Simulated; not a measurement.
```xyz
36
Lattice="4.6033 0.0000 0.0000 -2.3016 3.9865 0.0000 0.0000 0.0000 66.9424" Properties=species:S:1:pos:R:3 pbc="T T T"
Mg     0.0000     0.0000    -0.0634
Te     0.0000     0.0000     2.7570
Mg     0.0000     2.6577     3.6936
Te     0.0000     2.6577     6.5141
Mg     2.3016     1.3288     7.4535
Te     2.3016     1.3288    10.2740
Mg     0.0000     0.0000    11.2137
Te     0.0000     0.0000    14.0339
Mg     0.0000     2.6577    14.9733
Te     0.0000     2.6577    17.7929
Mg     2.3016     1.3288    18.7318
Te     2.3016     1.3288    21.5508
Mg     0.0000     0.0000    22.4891
Te     0.0000     0.0000    25.3076
Mg     0.0000     2.6577    26.2453
Te     0.0000     2.6577    29.0634
Mg     2.3016     1.3288    30.0005
Te     2.3016     1.3288    32.8182
Mg     0.0000     0.0000    33.7548
Te     0.0000     0.0000    36.5723
Mg     0.0000     2.6577    37.5087
Te     0.0000     2.6577    40.3259
Mg     2.3016     1.3288    41.2622
Te     2.3016     1.3288    44.0794
Mg     0.0000     0.0000    45.0156
Te     0.0000     0.0000    47.8329
Mg     0.0000     2.6577    48.7694
Te     0.0000     2.6577    51.5869
Mg     2.3016     1.3288    52.5238
Te     2.3016     1.3288    55.3424
Mg     0.0000     0.0000    56.2756
Te     0.0000     0.0000    59.0930
Cd     0.0000     2.6577    60.1055
Se     0.0000     2.6577    62.7896
Cd     2.3016     1.3288    63.5513
Se     2.3016     1.3288    66.2468
```

Computed with PBE (plane waves to 420 eV, PAW). No spin–orbit coupling; with elements this heavy it can move edges by tenths of an eV. Its k-point mesh 6×6×1, Fermi–Dirac width 0.01 eV.

Problem. This cell holds two materials in layers. Name them, and give its gap.

Solution. A (111) superlattice of 16 double layers of MgTe and 2 of CdSe (both in the zinc blende type), in-plane lattice that of MgTe; the cell holds Mg16Te16Cd2Se2 (MgTe and CdSe held in this type, which need not be the stable form).
The strain of bulk CdSe held on this lattice, in plane and along the normal is +5.07 %, then -3.93 % and the PBE gap of the superlattice over the mesh and listed points off it is 1.00 eV.
